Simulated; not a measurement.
The parent structure is Mg in the hcp (Mg type) structure (space group P6_3/mmc, No. 194; a = 3.195 Å, c = 5.197 Å; relaxed with 0.1 eV smearing). Axes: x lies along a and z along c of the hexagonal cell.

Level of theory: DFT with PBE, PAW potentials and a 420 eV plane-wave cutoff, scalar-relativistic without spin-orbit coupling.

Modification: uniaxial strain ε_xx = +1.50 %, all other strain components held at zero; the atoms relax in the strained cell.

Q: Predict the stress tensor and what it implies for the stiffness.

A: Stress of the strained cell less that of the base (GPa, compression positive):
```
   -0.9     0.0     0.0
    0.0    -0.3     0.0
    0.0     0.0    -0.3
```

Then −Δσ_ii/ε with ε = 0.0150 gives secant stiffness values (nonlinear terms included at this strain): C11 ≈ 61 GPa, C12 ≈ 22 GPa and C13 ≈ 20 GPa.

No phonon test of stability was made.
